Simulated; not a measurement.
**an ordered model of crystalline InGaZnO4 (ordered Ga and Zn layers): the defect V_Zn**

Computed with PBE, PAW (plane waves to 420 eV). The supercell holds 189 host sites (3×3×1 repeats of a cell of 21 atoms), with a 2×2×1 Γ-centred k-point sampling for the final energies. Site at the start: the Zn site. Finite-size correction: monopole term and site-potential alignment. Dielectric constants: PBE linear response of the host. Host gap at this level: 1.11 eV. These values are not converged in cell size to better than tenths of an eV. PBE underestimates the host's gap, which shifts levels and can delocalise carriers. Spin–orbit coupling is left out, which matters little for this oxide's band edges. Each state is the lowest found from its start.

Charges with a result: −1, −2. Others weren't obtained, and one of them could lie lower, also by skipping a charge.

| charge | moment (μB) | point group | largest move off a lattice site (Å) | image correction with alignment (eV) |
|---|---|---|---|---|
| −1† | 1.0 | – | 0.23 | 0.19 |
| −2 | not spin-polarised | C3v | 0.21 | 0.55 |

† Not settled in this cell, so no level is given: charge −1: a level filled in part.

Point groups are those of the whole cell at tolerances of 0.03 and 0.1 Å ("near" where only the looser one holds); none is given for unsettled states.

No usable result was obtained for charge +1, 0.

Flagged in the runs: a host whose relaxation on this sampling wasn't shown to rest.
